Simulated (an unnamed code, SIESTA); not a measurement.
# NaH₂Pd₃ (Cmmm, 6 atoms in the cell) computed with different codes at matched settings

Self-consistent single point.

```yaml
crystal:
  lattice:
    - [2.82657, -4.31030, 0.00000]
    - [2.82657, 4.31030, 0.00000]
    - [0.00000, 0.00000, 2.81356]
  atoms:
    - { symbol: Na, position: [0.50000, 0.50000, 0.00000] }
    - { symbol: H, position: [0.21563, 0.78437, 0.00000] }
    - { symbol: H, position: [0.78437, 0.21563, 0.00000] }
    - { symbol: Pd, position: [0.00000, 0.00000, 0.00000] }
    - { symbol: Pd, position: [0.50000, 0.00000, 0.50000] }
    - { symbol: Pd, position: [0.00000, 0.50000, 0.50000] }
```

Shared settings, as the unnamed code writes them: kpoints.mp_grid.grid = 5 5 8; magnetization.spin_orbit = true; scf.occupations.method = fermi_dirac; scf.occupations.width = 0.1 eV. Potentials and cutoffs stand in the table.

```csv
code,model,pressure (GPa),largest force (eV/Å),cutoff
SIESTA,"GGA PBEsol with spin-orbit coupling, numerical atomic orbitals DZP, PseudoDojo PBEsol fully relativistic norm-conserving potentials (rewritten from UPF to PSML)",–,0.010,grid 350 Ry
unnamed code,"PBEsol with spin-orbit coupling, PAW files made with PBE",-2.98,0.016,420 eV
```

A dash marks a value that a program does not give, or that is left out as unsure.

The spread over the programs that give each value: largest force within 0.006 eV/Å.

SIESTA uses small atom-centred bases, whose incompleteness enters pressures, forces and empty levels differently from a plane-wave cutoff.

The starting cell comes from a database of computed structures (which also holds hypothetical and non-ambient phases and stackings), without a prior relaxation at this level.

Keys are those of the unnamed code.
